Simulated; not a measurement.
# Rock-salt LaSe

The numbers are results of PBE (PAW), not measurements.

Numerical settings: plane-wave cutoff 500 eV, scalar-relativistic PAW data made under PBE.

Cell: relaxed at this level.

* **surface energy of the (110) face**: 0.87 J/m²

The slab of 16 atoms is relaxed and unreconstructed.

Spin–orbit coupling is not included.

Static lattice: no zero-point or thermal effects.

Computing time: around 26 core-minutes (rough).

The program is a first-principles code.
